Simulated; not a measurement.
**Migration barriers: interstitial Na in monoclinic ZrO2 strained by +1.5 % along x and y, z held, charge state +1**

Consider interstitial Na in monoclinic ZrO2 strained by +1.5 % along x and y, z held, charge state +1. Computed with PBE, PAW (plane waves to 420 eV).

Cell of 96 host sites held at the strained lattice (strain from the relaxed PBE one, atoms relaxed); the Γ point alone; Fermi-Dirac width 0.01 eV, spin-restricted; finite-size errors left in. Energies are static. The charge state is imposed; whether it is stable for some Fermi level was not computed. Sites that were not tried may lie lower.

Barriers: single points on a 2×2×2 k-point mesh shifted by half a step at the bands' geometries.

| Route | Start site over the lowest site run (eV) | Hop (Å) | Forward barrier (eV) | Backward barrier (eV) | Neighbours at the start | Neighbours at the saddle | Saddle order | Forward, on the band's own sampling (eV) |
|---|---|---|---|---|---|---|---|---|
| a direct jump of one Na atom | 0.00 | 1.60 | 0.15 | 0.15 | O at 2.07, O at 2.09, O at 2.19, O at 2.32, O at 2.38, O at 2.61; Zr at 2.53 Å | 4 O at 2.11, 2 O at 2.70; 2 Zr at 2.59 Å | not checked, on a symmetry element | 0.15 |
| a direct jump of one Na atom | 0.00 | 3.44 | 2.19 | 2.19 | O at 2.07, O at 2.09, O at 2.19, O at 2.32, O at 2.38, O at 2.61; Zr at 2.53 Å | O at 1.97, O at 1.99, O at 2.12, O at 2.14; Zr at 2.43 Å | not checked | 2.17 |

Paths come from CI-NEB runs. Of the routes that converged and passed our checks, the lowest saddle point lies 0.15 eV above the lowest of the sites run (a direct jump of one Na atom); other sites, such as split forms, and other routes may lie lower. A band can be held on a symmetry element, so unchecked saddle points there may be too high.

The whole set of runs took very roughly 1.9 core-hours.
